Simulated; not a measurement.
For SiO2 (P4₁2₁2, No. 92), r²SCAN (plane waves, PAW) gives:

| Quantity | Value |
|---|---|
| equilibrium lattice constant a | 4.982 Å |
| lattice parameter c | 6.919 Å |
| cohesive energy | 6.47 eV/atom |
| band gap at the measured cell | 6.39 eV |

**Question.** What does HSE06 (plane waves, PAW) give for the same quantities?

**Answer.** 
- lattice constant a: 5.064 Å (rises by 1.6 %)
- lattice parameter c: 7.078 Å (grows by 2.3 %)
- cohesive energy: 6.27 eV/atom (shrinks by 0.20 eV/atom)
- band gap at the measured cell: 7.56 eV (increases by 1.17 eV)

Changes are worked out from the printed values.

Unless a cell is named, each level is at its own relaxed cell (r²SCAN 14.31, HSE06 15.13 Å³/atom).

Density-functional gaps are differences of (generalised) Kohn–Sham levels.

The program's density-functional and Hartree–Fock values are scalar-relativistic unless marked +SOC, with PAW data made under PBE.
